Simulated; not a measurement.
Al (fcc), Σ3 (110) twist. One Ga atom replaces one Al atom in a bicrystal of 31 atoms (one solute to 35 Å² of one boundary, a high coverage); atoms relaxed, cell held. Energies count from the site farthest from both boundaries, which lies only 4.2 Å away; negative means that the solute is drawn to the site. The cell is neutral. k-points: Γ-centred 5×7×2 mesh; occupations: Fermi-Dirac, 0.10 eV; spin polarisation not allowed. Spin-orbit coupling is left out.

Sites tried, by distance from the nearest boundary plane (Å): 0.09, 0.09, 0.14, 1.34.

Task: Does Ga segregate by the program with PBE, and with what energy at each site?

Result: 0.09 Å: 0.18 eV; 0.09 Å: 0.18 eV; 0.14 Å: 0.01 eV; 1.34 Å: 0.26 eV. No site tried binds it by more than 0.05 eV.
